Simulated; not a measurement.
Output of a run (abridged):

```
WARN basis.ecutwfc = 420 eV, the default
WARN dft: RAYON_NUM_THREADS=1 ignored (pool sized by the plan → 1); use --threads N
Pseudopotentials: kind: paw
Pseudopotential: Hf, paw, valence charge 26
Pseudopotential: O, paw, valence charge 6
Crystal: 24 atoms, lattice volume = 608.525 Å³
Basis set: ecut = 420 eV, 11919 PW (Γ), exchange–correlation on 72×96×240 points (8 copies of the dense FFT grid, shifted against one another)
Bands: 183, of which v1, the nominal top of the filled ones, is band 152 counted from 1 (151 counted from 0)
Symmetry: 8 space group operations
k-points: 4 of 6
Initial density: superposition of atomic densities (neutral atoms: chi_scale 0, normalization atom)
Initial wavefunctions: pseudopotential atomic-orbital guess
Eigensolver: davidson
Functional: x = pbe(κ = 0.804, μ = 0.2195149727645171), c = pbe(β = 0.06672455060314922)
SCF iter   1: F=—  HF=-134929.638750 eV  |F-HF|=—  |Δ(HF+E_count)|=         —  Δρ=1.41e-1  dr2=1.40e2  ethr=3.10e-3  p=-0.000 e·Å  D=-3.45e-9 V/Å  ΔV_dip=0.00 eV  dr2_dipole=1.39e-7  V_vac-E_F(+/−)=7.81/7.81 eV  ⟨swp⟩=5.2  Hψ=2689  notcnv=0  defer=16
all-band conjugate gradients solve this SCF's bands
efield: sawtooth ramp at fractional position 0.9500 (placed from the atoms, in the widest stretch of the axis that holds none …
preconditioner: auto → Resta (q_TF=auto, 2.430 Å⁻¹)
SCF iter   2: F=—  HF=-134891.471280 eV  |F-HF|=—  |Δ(HF+E_count)|=    3.82e1  S|Δr|=    0.00e0  Δρ=5.62e-2  dr2=8.20e0  ethr=3.10e-3  p=0.000 e·Å  D=6.62e-5 V/Å  ΔV_dip=-0.00 eV  dr2_dipole=2.27e-7  V_vac-E_F(+/−)=3.72/3.72 eV  ⟨swp⟩=4.0  Hψ=1852  [...]
   [... lines left out ...]
SCF iter  11: F=—  HF=-134889.338318 eV  |F-HF|=—  |Δ(HF+E_count)|=   3.66e-7  S|Δr|=    0.00e0  Δρ=9.10e-6  dr2=5.51e-7  ethr=5.05e-10  p=-0.000 e·Å  D=-5.82e-6 V/Å  ΔV_dip=0.00 eV  dr2_dipole=1.03e-11  V_vac-E_F(+/−)=2.59/2.59 eV  ⟨swp⟩=3.0  [...]
SCF iter  12: F=-134889.338318 eV  HF=-134889.338318 eV  |F-HF|=1.04e-7  |Δ(HF+E_count)|=   1.96e-7  S|Δr|=    0.00e0  Δρ=3.71e-6  dr2=5.20e-8  ethr=3.29e-11  p=-0.000 e·Å  D=-6.32e-6 V/Å  ΔV_dip=0.00 eV  dr2_dipole=3.99e-14  [...]
WARN: efield: at this solve's end the planar-averaged density reaches 1.20e-5 e/Å³ inside the ramp window [0.8923, 0.1077] (bound 1e-5 e/Å³), and -5.95e-6 e/Å³ …
SCF 1 converged in 12 iterations: F = -134889.338318 eV  dr2 = 5.20e-8
SCF converged after 12 iterations
Stability not checked (fill_not_monotonic)
Free energy (F): -134889.338318 eV
Harris-Foulkes:  -134889.338318 eV  (|F-HF|=1.04e-7)
Internal energy: -134889.338318 eV  (E = F + TS)
E sigma→0 (E₀):  -134889.338318 eV
Fermi energy:    5.482573 eV
Step filling:    the computed levels leave a gap of 1.5482 eV = 31.0 smearing widths
Dipole field:    D = -0.000006 V/Å  (p = -0.000022 e·Å, saw-weighted, corrected)
Work function:   Φ+ = 2.5893 eV   Φ− = 2.5892 eV
Levels:          The Fermi level and band energies are counted from a zero that moves with the ramp; work functions are not
Vacuum region:   at the solve's end the planar-averaged density reaches 1.20e-5 e/Å³ inside the ramp window [0.8923, 0.1077] (bound 1e-5 e/Å³), and -5.95e-6 …
--- Per-component energies (eV) ---
  E_band       = -3274.104195
  E_kinetic    = 5934.893406
  E_local      = -302450.811615  (includes V_loc(G=0)·N_el)
  E_nonlocal   = 1347.446492
  E_hartree    = 148287.578780
  E_xc         = -3273.517097
  E_vxc        = -3495.147056  (∫ρ·V_xc dr)
  E_paw        = -64196.760460  (= ΣΔE_a)
  E_vpaw       = -1185.664128  (= ΣTr[D̂ρ^β])
  E_aug_tail   = 0.012753  (compensation charges beyond the density's cutoff)
  E_efield     = 0.000000  (sawtooth field / dipole correction)
  E_vefield    = -0.000000  (∫n·V_field dr)
  E_ewald      = 79461.819424
  E_smearing   = 0.000000  (= −TS)
  E_closure    = -0.000000  (closes the sum)
  Σ components = -134889.338318   (vs F -134889.338318, Δ=0.00e0)
--- Forces (eV/Å), atoms counted from 1 ---
  atom   1  Hf     0.00000000     0.00000000    -1.87525862
  atom   2  Hf     0.00000000     0.00000000     3.67541676
   [... lines left out ...]
  atom  20  O      0.57094089    -0.00000000     0.47384389
  atom  21  O      0.77957019     0.00000000     1.41181461
  atom  22  O      0.57094089    -0.00000000     0.47384389
  atom  23  O     -0.57094089    -0.00000000     0.47384389
  atom  24  O     -0.77957019     0.00000000     1.41181461
  max |Σ_I F_I| component: 9.97e-7 eV/Å
--- Band table (eV) ---
  k-point 0: bands = ["-57.6754", "-57.6754", "-57.6695", "-57.6695", "-56.9868", "-56.9744", "-56.9743", "-56.9741", "-26.5901", "-26.5867", "-26.5867", "-26.5806", "-26.3679", "-26.3380", "-26.3064", "-26.3064", "-26.2587", "-26.2587", "-26.0106", [...]
  k-point 1: bands = ["-57.6725", "-57.6725", "-57.6724", "-57.6724", "-56.9818", "-56.9818", "-56.9730", "-56.9730", "-26.5880", "-26.5880", "-26.5806", "-26.5806", "-26.3146", "-26.3146", "-26.2979", "-26.2979", "-26.1644", "-26.1644", "-26.1625", [...]
  k-point 2: bands = ["-57.6754", "-57.6753", "-57.6695", "-57.6695", "-56.9837", "-56.9775", "-56.9743", "-56.9741", "-26.6003", "-26.5933", "-26.5730", "-26.5729", "-26.3427", "-26.3382", "-26.3111", "-26.3111", "-26.2859", "-26.2859", "-26.0073", [...]
  k-point 3: bands = ["-57.6725", "-57.6725", "-57.6724", "-57.6724", "-56.9796", "-56.9796", "-56.9752", "-56.9752", "-26.5858", "-26.5858", "-26.5825", "-26.5825", "-26.3150", "-26.3150", "-26.3056", "-26.3056", "-26.1679", "-26.1679", "-26.1621", [...]
```

The structure:

```xyz
24
Lattice="4.9818 0.0000 0.0000 0.0000 7.0454 0.0000 0.0000 0.0000 17.3374" Properties=species:S:1:pos:R:3 pbc="T T T"
Hf     0.0000     5.6615     7.7791
Hf     2.4909     3.9001     6.0000
Hf     2.4909     0.3774     6.0000
Hf     0.0000     2.1388     7.7791
Hf     0.0000     2.1388    11.3374
Hf     2.4909     0.3774     9.5582
Hf     2.4909     3.9001     9.5582
Hf     0.0000     5.6615    11.3374
O      1.2455     5.6615     6.0000
O      1.2455     0.3774     7.7791
O      3.7364     0.3774     7.7791
O      3.7364     5.6615     6.0000
O      3.7364     3.9001     7.7791
O      3.7364     2.1388     6.0000
O      1.2455     2.1388     6.0000
O      1.2455     3.9001     7.7791
O      1.2455     2.1388     9.5582
O      1.2455     3.9001    11.3374
O      3.7364     3.9001    11.3374
O      3.7364     2.1388     9.5582
O      3.7364     0.3774    11.3374
O      3.7364     5.6615     9.5582
O      1.2455     5.6615     9.5582
O      1.2455     0.3774    11.3374
```

Task: What input produced this log?

Result: Other spellings and defaults could give the same log, and not every line can be read from it. The input that was run (DFT, PBE, plane waves, PAW files):

Input:
```yaml
# HfO2
crystal:
  lattice:
    - [4.981838, 0.000000, 0.000000]
    - [0.000000, 7.045384, 0.000000]
    - [0.000000, 0.000000, 17.337400]
  atoms:
    - { symbol: Hf, position: [0.000000, 0.803571, 0.448689] }
    - { symbol: Hf, position: [0.500000, 0.553571, 0.346073] }
    - { symbol: Hf, position: [0.500000, 0.053571, 0.346073] }
    - { symbol: Hf, position: [0.000000, 0.303571, 0.448689] }
    - { symbol: Hf, position: [0.000000, 0.303571, 0.653927] }
    - { symbol: Hf, position: [0.500000, 0.053571, 0.551305] }
    - { symbol: Hf, position: [0.500000, 0.553571, 0.551305] }
    - { symbol: Hf, position: [0.000000, 0.803571, 0.653927] }
    - { symbol: O, position: [0.250000, 0.803571, 0.346073] }
    - { symbol: O, position: [0.250000, 0.053571, 0.448689] }
    - { symbol: O, position: [0.750000, 0.053571, 0.448689] }
    - { symbol: O, position: [0.750000, 0.803571, 0.346073] }
    - { symbol: O, position: [0.750000, 0.553571, 0.448689] }
    - { symbol: O, position: [0.750000, 0.303571, 0.346073] }
    - { symbol: O, position: [0.250000, 0.303571, 0.346073] }
    - { symbol: O, position: [0.250000, 0.553571, 0.448689] }
    - { symbol: O, position: [0.250000, 0.303571, 0.551305] }
    - { symbol: O, position: [0.250000, 0.553571, 0.653927] }
    - { symbol: O, position: [0.750000, 0.553571, 0.653927] }
    - { symbol: O, position: [0.750000, 0.303571, 0.551305] }
    - { symbol: O, position: [0.750000, 0.053571, 0.653927] }
    - { symbol: O, position: [0.750000, 0.803571, 0.551305] }
    - { symbol: O, position: [0.250000, 0.803571, 0.551305] }
    - { symbol: O, position: [0.250000, 0.053571, 0.653927] }
kpoints:
  mp_grid:
    grid: [3, 2, 1]
hamiltonian:
  xc: pbe
  pseudopotentials:
    paw: { folder: ./paw }
    kind: paw
efield:
  axis: 3
  dipole_correction: true
scf:
  occupations:
    method: methfessel_paxton
    width: 0.05 eV
output:
  forces: true
  eigenvalues: true
```

The starting cell comes from a database of computed structures (which also holds hypothetical and non-ambient phases and stackings), without a prior relaxation at this level. The slab is cut from that crystal, and its faces are unrelaxed. Its lattice was rescaled in the plane by a random factor within 2.5 % of one. Spin-orbit coupling is off. Spin polarisation is off, though cut faces can carry moments; a gap of a slab can lie between surface states. Forces in this geometry exceed 1 eV/Å.

The program is a first-principles code.
